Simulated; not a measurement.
The parent structure is TaN in the rock salt structure (space group Fm-3m, No. 225).

```cif
data_N4Ta4
_chemical_formula_sum 'N4 Ta4'
_space_group_name_H-M_alt 'Fm-3m'
_space_group_IT_number 225
_space_group_name_Hall '-F 4 2 3'
_cell_length_a 4.39591
_cell_length_b 4.39591
_cell_length_c 4.39591
_cell_angle_alpha 90.000
_cell_angle_beta 90.000
_cell_angle_gamma 90.000
loop_
_atom_site_label
_atom_site_type_symbol
_atom_site_symmetry_multiplicity
_atom_site_Wyckoff_symbol
_atom_site_fract_x
_atom_site_fract_y
_atom_site_fract_z
_atom_site_occupancy
N1 N 4 a 0.00000 0.00000 0.00000 1
Ta1 Ta 4 b 0.50000 0.50000 0.50000 1
```
(The calculation used a cell of 2 atoms; values per cell refer to that cell.)

The other end (x = 1) is VN in the rock salt structure (space group Fm-3m, No. 225; ferromagnetic): 8.65 Å³/atom, gap zero.

All numbers come from r2SCAN/PAW, no SOC, earlier PAW set.

Modification: V replaces 25.0 % of the Ta, ordered in a cell of 8 atoms (starting symmetry C2/m) and fully relaxed.

Tabulated Pauling electronegativity and covalent radius: Ta 1.50, 1.70 Å; V 1.63, 1.53 Å.

Starting cell:

```yaml
crystal:
  lattice:
    - [0.00000, -2.16338, -2.16338]
    - [-2.16338, -2.16338, 4.32676]
    - [-4.32676, 2.16338, -2.16338]
  atoms:
    - { symbol: N, position: [0.00000, 0.00000, 0.00000] }
    - { symbol: N, position: [0.50000, 0.00000, 0.50000] }
    - { symbol: N, position: [0.75000, 0.50000, 0.25000] }
    - { symbol: N, position: [0.25000, 0.50000, 0.75000] }
    - { symbol: Ta, position: [0.87500, 0.75000, 0.62500] }
    - { symbol: V, position: [0.37500, 0.75000, 0.12500] }
    - { symbol: Ta, position: [0.62500, 0.25000, 0.87500] }
    - { symbol: Ta, position: [0.12500, 0.25000, 0.37500] }
```

### Question
How does this affect the mixing energy?

### Answer
The mixing energy comes out as -0.08 eV/atom (to 0.01 eV only: unlike meshes or grids).

### Question
How does this affect the deviation of the volume from the linear?

### Answer
The deviation of the volume from the linear (Vegard-type) interpolation amounts to +2.7 %.

The magnetic state is the one reached from the starting moments; the real material's order can differ, and small cells can't hold many antiferromagnetic ones. Each cell is one ordered arrangement of few atoms, which overstates ordering effects compared with a random alloy. Whether these cells are dynamically stable was not tested. TaN and VN were held cubic by symmetry while the mixed cell could distort, so part of the mixing energy and of the volume deviation can come from that distortion rather than from mixing itself. VN kept only a small moment, about 0.3 µB on V, from a start of 2 µB, whereas the mixed cell, with one V, has a total moment of about 1.9 µB. The two results therefore also include this change in magnetism. Real VN is not a ferromagnet but a superconductor at low temperature. Spin-polarised in the final run: Ta3VN4 and VN; the other runs are not. This is not the structure that TaN has at room temperature and ambient pressure.
